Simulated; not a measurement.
S on the 1x1 (111) surface of fcc Rh, one in a 2x2 cell, energies for each (25.4 Å²). Energies are against ⅛ S8(g), without zero-point or thermal terms; each row is named by its start.

Computed with PBE (plane waves to 420 eV, PAW).

Slab: 17 atoms, 6.5 Å thick at the start under the adsorbate (thin: gaps and levels are the slab's own); k 6x6x1, smearing 0.1 eV, dipole-corrected; 8 atoms held, the rest relaxed; each run with such symmetry as its start has; spin where the adsorbate may keep a moment, no spin-orbit, no U, no dispersion correction.

A negative adsorption energy means that the adsorbate is more stable on the surface than in its reference. Starts that drift may end in the same place. Heights count from the host atoms within 0.3 Å of the top one.

| starting site | E_ads (eV) | height (Å) | nearest host atom (Å) | bonded to | Δ work function (eV) | lateral drift (Å) | moment (μB) |
|---|---|---|---|---|---|---|---|
| top Rh | -0.55 | 2.06 | Rh 2.12 | Rh | 0.42 | 0.0 | 0.0 |
| hollow Rh-Rh-Rh over Rh at depth 2.2 Å | -2.37 | 1.62 | Rh 2.26 | 3 Rh | 0.05 | 0.0 | – |
| hollow Rh-Rh-Rh over Rh at depth 4.4 Å | -2.31 | 1.63 | Rh 2.27 | 3 Rh | 0.08 | 0.0 | – |
| bridge Rh-Rh (span 2.7 Å) | -2.37 | 1.62 | Rh 2.25 | 3 Rh | 0.05 | 0.8 | – |
